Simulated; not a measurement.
Consider TiO$_{2}$ in the anatase structure (space group I4_1/amd, No. 141; a = 3.770 Å, c = 9.552 Å). Axes: x, y, z lie along a, b, c of the conventional cell.

Now apply this change: the symmetric strain tensor [-0.0263 0.0080 -0.0065; 0.0080 0.0073 0.0012; -0.0065 0.0012 0.0007], atoms relaxed at fixed cell.

Levels (PAW): PBEsol (420 eV, without spin-orbit coupling); r2SCAN (500 eV, scalar-relativistic without spin-orbit coupling).

The geometry is relaxed with PBEsol.

```
Item                           Value
--------------------------  --------
PBEsol band gap              2.18 eV
PBEsol smallest direct gap   2.49 eV
PBEsol pressure             4.60 GPa
```

Problem. What does r2SCAN give at this geometry for the band gap, smallest direct gap and pressure?

Solution. The band gap rises by 0.44 eV, from 2.18 eV to 2.62 eV; the smallest direct gap grows by 0.45 eV to 2.94 eV; the pressure increases by 1.90 GPa (4.60 GPa → 6.50 GPa).

Single points use the geometry relaxed with PBEsol. Their cutoffs differ, which shifts pressures a little. No phonon test of stability was made. The base started in C2/c and relaxed to I4_1/amd at this level. All final runs are without spin polarisation.
